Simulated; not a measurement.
The reference is AlP in the zinc blende structure (space group F-43m, No. 216; a = 5.5078 Å). Axes: x, y, z lie along the cube axes.

Calculations: unnamed code, PBE, PAW, cutoff 420 eV, scalar-relativistic without spin-orbit coupling.

Modification: the cell is compressed by 5.84 % along x with no lateral relaxation; the atoms relax in the strained cell.

Problem. Predict the stress tensor and what it implies for the stiffness.

Solution. Stress of the strained cell less that of the base (GPa, compression positive):
```
   7.58    0.00    0.00
   0.00    4.42    0.00
   0.00    0.00    4.42
```

Then −Δσ_ii/ε with ε = -0.0584 gives secant stiffness values (nonlinear terms included at this strain): C11 ≈ 130 GPa, C12 ≈ 76 GPa and C13 ≈ 76 GPa.

As a check, the harmonic strain energy −½ V₀ Δσ:ε is 29 meV/atom; the computed energy rise is 29 meV/atom.

Whether these cells are dynamically stable was not tested.
